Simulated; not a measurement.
Step 1 of the relaxation of C on the As site + 1 H in zinc-blende BAs, charge 0: positions (Å) and forces (eV/Å). These are PBE, PAW (plane waves to 420 eV) values and carry that method's errors. 2×2×2 shifted k-points, no spin polarisation. The relaxation began from host sites, with small random moves. Other starts of this defect can end lower.

```
65
Lattice="9.6190 0.0000 0.0000 0.0000 0.0000 -9.6190 0.0000 9.6190 0.0000" Properties=species:S:1:pos:R:3:forces:R:3 pbc="T T T"
B      0.0115    -0.0456     0.0373   -0.0070    0.9747   -0.5850
B      0.0219     2.4555    -2.3813    0.9155    1.4292    1.6393
B      2.3730     2.3636     0.0301   -0.9425    1.7793   -2.5776
B      2.3773    -0.0473    -2.3801    0.1545    0.5672   -0.4232
C      1.2247     3.5997    -1.1472    0.4529    0.7659    0.2272
As     1.1615     1.2331    -3.5758    2.1573   -0.8098   -1.0059
As     3.5968     1.1619    -1.2454   -0.0362    0.5579    0.8051
As     3.5860     3.5665    -3.5684    0.5918    0.8537   -0.1758
B     -0.0008     4.8565    -0.0373    1.0818   -2.6767   -1.2730
B      0.0407     7.1849    -2.4376   -0.4769    0.8232    0.4072
B      2.4594     7.1896    -0.0014   -1.2582    0.5775    0.5213
B      2.4224     4.8021    -2.3479   -1.9690   -1.7667    0.7855
As     1.2052     8.4207    -1.1949   -0.0829   -0.7593    0.3735
As     1.2445     6.0449    -3.5801   -0.2443   -1.2995   -0.6369
As     3.5542     6.0388    -1.1939    1.2046   -0.6429   -0.1964
As     3.6113     8.4089    -3.6090   -0.1427    0.1453   -0.0823
B      0.0072    -0.0040    -4.8132   -0.2482    0.1471    0.0635
B     -0.0314     2.3574    -7.1949    0.2945    1.0012   -0.3153
B      2.4620     2.4091    -4.8270   -1.0814    0.1128    0.4216
B      2.4040    -0.0084    -7.2174   -0.1983    0.3483    0.0221
As     1.2093     3.6128    -6.0109   -0.2755   -0.6083   -0.0969
As     1.1932     1.2612    -8.4095   -0.2374   -1.4785    0.1719
As     3.6091     1.2002    -6.0033    0.1747   -0.3538   -0.3087
As     3.5685     3.5884    -8.4586    0.2791    0.2801    0.4173
B     -0.0056     4.8053    -4.8691    0.2773    0.2346    1.2568
B     -0.0075     7.2122    -7.2097    0.1424   -0.1611   -0.1925
B      2.4067     7.2201    -4.8029    0.2050    0.0098   -0.1555
B      2.3611     4.7721    -7.2315    0.6041    0.3646    0.0518
As     1.2086     8.4103    -6.0137    0.0129    0.0613    0.0023
As     1.1812     5.9590    -8.4356    0.4490    0.8452    0.0862
As     3.6099     6.0203    -6.0106   -0.2546   -0.3758   -0.2553
As     3.6049     8.4238    -8.4117    0.1914   -0.1912   -0.0208
B      4.8034    -0.0049     0.0044   -0.0242    0.0218   -0.1728
B      4.8502     2.3723    -2.4345   -0.7168    0.2892    0.5378
B      7.1703     2.3996    -0.0406    0.5184   -0.0336    0.2671
B      7.2138     0.0089    -2.4059   -0.2439   -0.2587   -0.3374
As     6.0063     3.6001    -1.2013   -0.7383    0.4410   -0.0989
As     6.0095     1.2079    -3.6138    0.2804   -0.3780   -0.2970
As     8.3932     1.2086    -1.2573    0.1884   -0.4718    2.1290
As     8.3901     3.6290    -3.5579    0.1928    0.9312   -1.3665
B      4.7716     4.8555     0.0066    0.1824   -0.5809   -0.2107
B      4.8097     7.2163    -2.3960   -0.0938   -0.0987   -0.0561
B      7.2060     7.2173     0.0020    0.2491   -0.2002   -0.3781
B      7.1591     4.8079    -2.4285    0.6350    0.1213    0.7140
As     6.0049     8.4223    -1.2022    0.1178   -0.0769    0.2079
As     6.0177     6.0097    -3.6136   -0.4846    0.2097   -0.1086
As     8.4519     6.0097    -1.2508   -0.7266    0.0383    0.3252
As     8.4175     8.4244    -3.6027    0.1854   -0.3263   -0.0957
B      4.8087     0.0000    -4.8005    0.0261    0.0328   -0.0570
B      4.8023     2.4026    -7.2193    0.0515    0.1686   -0.0734
B      7.2213     2.4012    -4.8138   -0.0803    0.1187    0.2480
B      7.2198    -0.0056    -7.2185    0.0032    0.0972    0.0839
As     6.0167     3.6101    -6.0049   -0.0981    0.0495   -0.2238
As     6.0175     1.1958    -8.4192   -0.2739   -0.0378   -0.0734
As     8.4127     1.2088    -6.0069   -0.0939   -0.4740    0.0045
As     8.4070     3.5788    -8.4687    0.2431    0.5124    0.3621
B      4.8172     4.8127    -4.8127   -0.3455   -0.2651    0.2457
B      4.8172     7.2159    -7.2186   -0.0901    0.1041    0.1307
B      7.2120     7.2192    -4.8023    0.1369   -0.0385   -0.0336
B      7.2229     4.8097    -7.2120   -0.1236   -0.3309   -0.2998
As     6.0170     8.4196    -6.0051   -0.1205   -0.0555   -0.1056
As     6.0085     6.0064    -8.4102    0.0632    0.0566   -0.0706
As     8.4094     6.0081    -6.0157   -0.0429    0.1631   -0.0917
As     8.4145     8.4117    -8.4238   -0.1433   -0.1699    0.2820
H     -0.6352     1.7196    -3.1169   -0.3671   -0.3141   -0.3386
```

The cell's energy here lies 4.01 eV above the relaxed end, reached after 13 steps.
